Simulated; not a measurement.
The parent structure is BP in the zinc blende structure (space group F-43m, No. 216; a = 4.548 Å). Axes: x, y, z lie along the cube axes.

Method: PBE (plane waves to 420 eV, PAW, no spin-orbit coupling).

Base values:

The band gap is 1.25 eV and the valence-band top at Γ comes out as 0.00, 0.00, 0.00 eV.

The change: uniaxial strain ε_zz = −2.00 %, all other strain components held at zero; the atoms relax in the strained cell.

Task: Predict the new band gap.

Result: The band gap drops by 0.33 eV to 0.92 eV.

Task: Predict the new valence-band top at Γ.

Result: The valence-band top at Γ (three highest levels, from the VBM) changes from 0.00, 0.00, 0.00 eV to 0.00, -0.19, -0.19 eV.

Task: Predict the new stress.

Result: The stress (xx, yy, zz, yz, xz, xy; compression positive) comes out as (1.63, 1.63, 6.94, 0.00, 0.00, 0.00) GPa.

No phonon test of stability was made.

The program is a quantum-chemistry and plane-wave code.
